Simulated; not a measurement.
A user runs the unnamed code on Y2Au (Pnma, 12 atoms in the cell) and asks whether the run is sound. The aim is a self-consistent single point with DFT, PBEsol, plane waves, default PAW files made with PBE.

Cell that was meant: a = 7.1150 Å, b = 4.9330 Å, c = 8.9080 Å, α = 90.00°, β = 90.00°, γ = 90.00°.

Part of the input:

Unnamed-code input:
```yaml
    - { symbol: Y, position_ang: [3.671696, 1.233250, 7.340905] }
    - { symbol: Y, position_ang: [7.000804, 3.699750, 2.886905] }
basis:
  ecutwfc: 60
kpoints:
  mp_grid: { grid: [3, 5, 3] }
hamiltonian:
```

Output (repeated stretches shortened):

```
   [... lines left out ...]
PAW frozen core: Y, regenerated for the run's functional, and the local potential with it
Initial density: superposition of atomic densities (neutral atoms: chi_scale 0, normalization atom), corrected by the library's trained network
Initial wavefunctions: pseudopotential atomic-orbital guess
Eigensolver: davidson
Functional: x = pbesol(κ = 0.804, μ = 0.12345679012345678), c = pbesol(β = 0.046)
SCF iter   1: F=—  HF=-80701.320018 eV  |F-HF|=—  |Δ(HF+E_count)|=         —  Δρ=7.99e-1  dr2=2.63e3  ethr=1.77e-3  ⟨swp⟩=1.0  Hψ=3977  notcnv=0
all-band conjugate gradients solve this SCF's bands
preconditioner: auto → Kerker (q_TF=auto, 2.450 Å⁻¹)
SCF iter   2: F=—  HF=-79814.159766 eV  |F-HF|=—  |Δ(HF+E_count)|=    8.87e2  Δρ=5.41e-1  dr2=1.12e3  ethr=1.77e-3  ⟨swp⟩=4.2  Hψ=3126  notcnv=0  defer=4
   [... lines left out ...]
SCF iter  10: F=—  HF=-79025.202912 eV  |F-HF|=—  |Δ(HF+E_count)|=   1.38e-6  Δρ=5.73e-5  dr2=1.39e-5  ethr=1.13e-8  ⟨swp⟩=1.0  Hψ=1188  notcnv=0
SCF iter  11: F=—  HF=-79025.202908 eV  |F-HF|=—  |Δ(HF+E_count)|=   3.87e-6  Δρ=1.06e-5  dr2=6.68e-7  ethr=8.45e-9  ⟨swp⟩=2.0  Hψ=1313  notcnv=0
SCF iter  12: F=-79025.202908 eV  HF=-79025.202908 eV  |F-HF|=1.93e-8  |Δ(HF+E_count)|=   1.60e-7  Δρ=1.86e-6  dr2=3.18e-8  ethr=6.10e-11  ⟨swp⟩=11.6  Hψ=4409  notcnv=0
SCF 1 converged in 12 iterations: F = -79025.202908 eV  dr2 = 3.18e-8
Free energy (F): -79025.202908 eV
Internal energy: -79024.911044 eV  (E = F + TS)
E sigma→0 (E₀):  -79025.056976 eV
Entropy (-TS):   -0.291864 eV (-24.322 meV/atom)
Fermi energy:    18.927186 eV
--- Forces (eV/Å), atoms counted from 1 ---
  atom   1  Au    -0.21102262    -0.00000000     2.78222765
  atom   2  Au     0.21102262    -0.00000000     2.78222765
  atom   3  Au    -0.21102262     0.00000000    -2.78222765
  atom   4  Au     0.21102262     0.00000000    -2.78222765
  atom   5  Y     -1.49686732    -0.00000000     1.79098072
  atom   6  Y      1.49686732     0.00000000     1.79098072
  atom   7  Y     -1.49686732     0.00000000    -1.79098072
   [... lines left out ...]
  atom  12  Y      0.80270062     0.00000000     6.26680966
--- Stress (GPa, compression-positive) ---
      -90.228382      -0.000000      -0.000000
       -0.000000     -72.384779       0.000000
       -0.000000       0.000000     -89.563281
  P = ⅓ Tr σ = -84.0588 GPa (-840.588 kbar)
  The stress holds the Pulay correction. Without it, at fixed plane waves, as pw.x and ABINIT print it: P = -1899.8839 GPa
```

Question: Is anything amiss in this input, and did it matter?

Answer: The run is not sound. The fault is this: a cutoff meant in Ry typed as a bare number, read as eV. A bare number is read in the key's own unit, and eV, Ry (13.6 eV) and Ha (27.2 eV) lie far apart, so the setting ends up far from the one that was meant. To fix it, convert the value to the unit that the key expects. The run converged in 12 iterations without an error; against the sound input the free energy goes up by 281 eV/atom, the pressure goes from -1.68 to -84.06 GPa and the largest force goes from 0.086 to 6.318 eV/Å. At a fixed set of plane waves, without the program's Pulay estimate, the pressure is -1899.88 GPa against -1.69 GPa.

An input that runs soundly differs in these lines (not the only fix; some lines may just follow from the change or write a value another way):
```diff
-  ecutwfc: 60
+  ecutwfc: 30.9 Ry
```

With that input, the run converged in 7 iterations: free energy E − TS (on the zero of these files) -82397.1448 eV; Fermi level (on the code's own zero) 12.46 eV; pressure -1.68 GPa; largest force (vector length) 0.086 eV/Å (DFT, PBEsol, plane waves, default PAW files made with PBE).

On the sound input: the starting cell comes from a database of published, mostly measured structures (it also holds non-ambient and calculated ones), without a prior relaxation at this level. The unnamed code's pressure includes its estimate of the finite-basis (Pulay) stress.
